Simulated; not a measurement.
This concerns the formation energy of BP (zinc blende, F-43m) from the elements. Reaction: B (R-3m) + P (black phosphorus) → BP (zinc blende). The sign is products less reactants. The value is per atom of the solid.

BP (zinc blende, F-43m), 2 atoms in the cell, k-point mesh 14×14×14 on the run's own vectors.
```cif
data_B4P4
_chemical_formula_sum 'B4 P4'
_space_group_name_H-M_alt 'F-43m'
_space_group_IT_number 216
_space_group_name_Hall 'F -4 2 3'
_cell_length_a 4.50720
_cell_length_b 4.50720
_cell_length_c 4.50720
_cell_angle_alpha 90.000
_cell_angle_beta 90.000
_cell_angle_gamma 90.000
loop_
_atom_site_label
_atom_site_type_symbol
_atom_site_symmetry_multiplicity
_atom_site_Wyckoff_symbol
_atom_site_fract_x
_atom_site_fract_y
_atom_site_fract_z
_atom_site_occupancy
B1 B 4 a 0.00000 0.00000 0.00000 1
P1 P 4 c 0.25000 0.25000 0.25000 1
```
(The calculation used a cell of 2 atoms; values per cell refer to that cell.)

B (R-3m), 12 atoms in the cell, k-point mesh 8×8×8 on the run's own vectors. Conventional cell: a = b = 4.861 Å, c = 12.461 Å, α = β = 90.00°, γ = 120.00°.

P (black phosphorus, Cmce), 4 atoms in the cell, k-point mesh 10×8×10 on the run's own vectors. Conventional cell: a = 3.323 Å, b = 10.191 Å, c = 4.158 Å, α = β = γ = 90.00°.

All numbers come from an electronic-structure code, plane waves with PAW, its PAW set soft_1, cutoff 500 eV. The structures are at rest with PBE+D3(BJ); other levels are single points on them. Neutral cells; Fermi-Dirac smearing of at most 0.05 eV in the solids, energies taken to zero width. The lattices are those relaxed with PBE+D3(BJ), so at other levels the solids can be strained, which adds to the spread. A dispersion term (D3(BJ), or D4 for r2SCAN) was computed beside these levels and is taken off wherever the name lacks it. Nuclei at rest; no vibrational terms. Cells are local rest points, mostly with their start's symmetry.

**Question.** Estimate the value that r2SCAN returns for this input.

**Answer.** -0.51 eV/atom, for B (R-3m) + P (black phosphorus) → BP (zinc blende).

**Question.** How does the value move with the functional?

**Answer.** 
| Level | value (eV/atom) | less r2SCAN |
|---|---|---|
| r2SCAN+D4 | -0.52 | -0.01 |

The levels shown span only 0.01 eV/atom, too little to tell them apart.
